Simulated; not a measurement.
What Se vacancy, symmetric start does to MoSe2

Take an 18-atom supercell of MoSe2 in the 2H-MoS2 type structure (space group P6_3/mmc, No. 194; a = 3.2771 Å, c = 12.7318 Å; layered, stacked along the Cartesian z axis) at its relaxed geometry as the base.

Now apply this change: a neutral Se vacancy, symmetric start, atoms relaxed at fixed cell.

The values are results of PBE-D3(BJ), no spin-orbit coupling, not measurements. k-mesh 5×5×5 (Γ-centred); smearing 0.01 eV (Fermi–Dirac).

The pressure goes from zero to -2.1 GPa and the gap of the supercell drops by 0.50 eV to 0.27 eV. The energy gained by relaxation amounts to 0.02 eV.

Final structure:

```
Mo6Se11
1.0
    4.91566    -2.83806     0.00000
    0.00000     5.67612     0.00000
   -1.63855    -2.83806    12.73180
Mo Se
6 11
Cartesian
  0.00000   1.89204   3.19408
  3.27711   1.89204   3.19768
  1.63855  -0.94602   3.19928
  1.62841   0.95188   9.53946
  0.00000  -1.90376   9.53946
  3.28726  -1.88618   9.53946
  3.27711  -3.78408   7.86142
  1.63855  -0.94602   7.86137
  1.63922   0.94436   1.52214
  0.00110   3.78549   1.52214
  3.27533  -1.89179   1.52214
  1.63578   0.94813   4.87172
 -0.00044   3.78062   4.87172
  3.28032  -1.89070   4.87172
  0.00000   1.89204  11.18053
  3.27711  -3.78408  11.20858
  1.63855  -0.94602  11.20843
```

The cell is small, so the values are those of an ordered compound at a high defect concentration; dilute-limit values will differ. The defect started on the symmetric site and kept its symmetry, so it may sit on a saddle. Starting moments died away, wholly or in part, for Se vacancy; another magnetic solution may exist. The defect cell is spin-polarised and ends with 0.0 μB.
